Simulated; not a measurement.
A 63-atom cell of B vacancy in zinc-blende BN, charge −3, off equilibrium (a step of a relaxation). Computed with PBE, PAW (plane waves to 420 eV). 2×2×2 shifted k-points, no spin polarisation. The relaxation began from host sites, with small random moves.

```
63
Lattice="7.250 0.000 0.000 0.000 0.000 -7.250 0.000 7.250 0.000" Properties=species:S:1:pos:R:3 pbc="T T T"
B     -0.040     1.780    -1.780
B      1.774     1.780     0.034
B      1.777    -0.036    -1.778
N      0.900     2.719    -0.903
N      0.899     0.905    -2.717
N      2.715     0.906    -0.903
N      2.716     2.721    -2.717
B      0.000     3.629     0.000
B      0.038     5.476    -1.778
B      1.776     5.477    -0.039
B      1.805     3.626    -1.806
N      0.982     6.272    -0.982
N      0.906     4.521    -2.734
N      2.733     4.519    -0.907
N      2.732     6.347    -2.735
B     -0.001     0.004    -3.625
B      0.035     1.781    -5.474
B      1.804     1.810    -3.622
B      1.775     0.041    -5.474
N      0.906     2.738    -4.516
N      0.980     0.987    -6.269
N      2.731     0.911    -4.517
N      2.731     2.737    -6.343
B      0.000     3.630    -3.625
B     -0.039     5.476    -5.473
B      1.804     5.449    -3.629
B      1.804     3.632    -5.445
N      0.899     6.353    -4.535
N      0.900     4.537    -6.350
N      2.715     4.537    -4.534
N      2.715     6.352    -6.349
B      3.623     0.005    -0.001
B      3.620     1.810    -1.807
B      5.469     1.782    -0.039
B      5.471     0.041    -1.778
N      4.516     2.738    -0.907
N      4.514     0.911    -2.735
N      6.266     0.985    -0.983
N      6.342     2.738    -2.734
B      3.623     3.629    -0.001
B      3.626     5.447    -1.806
B      5.471     5.477     0.037
B      5.443     3.632    -1.806
N      4.532     6.352    -0.902
N      4.532     4.537    -2.718
N      6.347     4.538    -0.903
N      6.348     6.352    -2.717
B      3.623     0.004    -3.626
B      3.625     1.810    -5.446
B      5.442     1.810    -3.629
B      5.471    -0.032    -5.473
N      4.532     2.721    -4.534
N      4.532     0.906    -6.350
N      6.347     0.905    -4.534
N      6.348     2.721    -6.350
B      3.624     3.629    -3.626
B      3.620     5.449    -5.445
B      5.443     5.449    -3.622
B      5.443     3.626    -5.445
N      4.514     6.347    -4.517
N      4.515     4.520    -6.343
N      6.342     4.520    -4.517
N      6.265     6.273    -6.268
```

### Question
Which atoms (counted from 1) feel the largest forces, and how much energy is still to be released between this step and the end of the relaxation?

### Answer

```json
[
 {"atom": "B3", "Fx": "0.10", "Fy": "0.17", "Fz": "-0.12", "size (eV/Å)": "0.23"},
 {"atom": "B10", "Fx": "0.12", "Fy": "-0.14", "Fz": "0.13", "size (eV/Å)": "0.23"},
 {"atom": "B9", "Fx": "-0.14", "Fy": "-0.10", "Fz": "-0.11", "size (eV/Å)": "0.21"},
 {"atom": "B35", "Fx": "-0.12", "Fy": "-0.11", "Fz": "-0.11", "size (eV/Å)": "0.20"},
 {"atom": "B2", "Fx": "0.13", "Fy": "0.13", "Fz": "-0.06", "size (eV/Å)": "0.20"},
 {"atom": "B17", "Fx": "-0.09", "Fy": "0.12", "Fz": "0.12", "size (eV/Å)": "0.19"}
]
```
From this step to the end, relaxation lowers the energy by only 0.006 eV; the whole relaxation from the start releases 4.54 eV, which includes the energy put in by the random moves and so isn't the relaxation energy of the vacancy alone.
